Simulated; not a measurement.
# V_N (an ideal free-standing model of monolayer GaN host)

These are PBE, PAW (plane waves to 420 eV) values and carry that method's errors. Cell and caveats: 32-site cell; 2×2×1 Γ-centred k-points; start: the N site; finite-size errors of tenths of an eV.

Neighbours after relaxation, in Å: of the emptied site: Ga 1.74, Ga 1.75, Ga 1.79.

Formation energies E_f are those of the neutral cell. Chemical conditions: Ga-rich (Δμ(N) = -0.17 eV; only phases computed here count, gases as isolated molecules at 0 K); N-rich (Δμ(N) = 0.00 eV; only phases computed here count, gases as isolated molecules at 0 K). Reference phases: N: N2 molecule in a box.

```
charge  moment (μB)  largest move off a lattice site (Å)  E_f, Ga-rich (eV)  E_f, N-rich (eV)
------  -----------  -----------------------------------  -----------------  ----------------
0†       fractional                                 0.11               2.49              2.66
```

† Not settled in this cell, so no level is given: charge 0: fractional moment, a level filled in part.

Starting moments that weren't kept: charge 0 began with 1 μB and ended with 0.5.

All states together cost very roughly 60 core-minutes.
